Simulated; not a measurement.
A structure of germanene on germanene (AA stacking, each atom of the upper sheet straight above its counterpart in the lower; germanene a predicted or substrate-bound sheet, here free) off equilibrium:

```xyz
4
Lattice="4.0208 0.0000 0.0000 -2.0104 3.4821 0.0000 0.0000 0.0000 22.7100" Properties=species:S:1:pos:R:3 pbc="T T T"
Ge     0.0000     2.3214     9.0000
Ge     2.0104     1.1607     9.6800
Ge     0.0000     2.3214    13.0300
Ge     2.0104     1.1607    13.7100
```

Computed with PBE (plane waves to 420 eV, PAW). Scalar-relativistic, without spin–orbit coupling. Its k-point mesh 12×12×1, Fermi–Dirac width 0.05 eV. A dipole correction is on.

Q: What forces act on the atoms (eV/Å, in the order given)?

A: 
```json
[
 {"atom": "Ge1", "Fx": "0.000", "Fy": "0.000", "Fz": "-0.163"},
 {"atom": "Ge2", "Fx": "0.000", "Fy": "0.000", "Fz": "0.170"},
 {"atom": "Ge3", "Fx": "0.000", "Fy": "0.000", "Fz": "-0.170"},
 {"atom": "Ge4", "Fx": "0.000", "Fy": "0.000", "Fz": "0.163"}
]
```
